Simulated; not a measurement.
Defect migration in TiOs (Pm-3m): Ti vacancy, neutral cell. These are PBE, PAW (plane waves to 420 eV) values and carry that method's errors.

36-site cell at the relaxed PBE lattice, a 2×2×3 k-point mesh shifted by half a step, smearing 0.10 eV, spin-restricted, no finite-size correction. Static, classical nuclei. Spin-orbit coupling is left out. Forms of the defect that were not tried may lie lower. The order of the sites in energy changes with the mesh.

Barriers: single points on a 3×3×5 k-point mesh shifted by half a step at the bands' geometries (they differ from the bands' own by up to 0.50 eV, and are uncertain by about as much).

The step: one Os neighbour of the other sublattice jumps into the vacancy and becomes an antisite. Atoms about the jump, Cartesian Å from the middle of the jump, before and after:

```tsv
atom	x0	y0	z0	x1	y1	z1
Os1	0.74	-0.74	0.75	-0.74	0.74	-0.75
Os2	-2.35	-0.74	0.75	-2.35	-0.75	0.74
Os3	0.74	2.35	0.75	0.75	2.35	0.74
Ti4	-0.80	0.80	2.29	-0.76	0.76	2.20
Ti5	-0.80	-2.23	-0.81	-0.76	-2.23	-0.76
Ti6	2.23	0.80	-0.81	2.23	0.76	-0.76
Os7	0.74	-0.74	-2.36	0.74	-0.74	-2.35
Ti8	-0.80	-2.27	2.29	-0.78	-2.29	2.28
Ti9	2.27	0.80	2.29	2.29	0.78	2.28
Ti10	2.28	-2.28	-0.81	2.28	-2.28	-0.79
```

Predict the transition state.


| atom | x | y | z |
|---|---|---|---|
| Os1 | 0.12 | -0.12 | 0.20 |
| Os2 | -2.35 | -0.76 | 0.72 |
| Os3 | 0.76 | 2.35 | 0.72 |
| Ti4 | -0.85 | 0.85 | 2.44 |
| Ti5 | -0.85 | -2.36 | -0.86 |
| Ti6 | 2.36 | 0.85 | -0.86 |
| Os7 | 0.74 | -0.74 | -2.34 |
| Ti8 | -0.78 | -2.25 | 2.24 |
| Ti9 | 2.25 | 0.78 | 2.24 |
| Ti10 | 2.25 | -2.25 | -0.80 |
It lies 1.93 eV above the start and 1.79 eV above the end. The saddle point's order was not checked, and it lies on a symmetry element of the cell, where a band can be held.
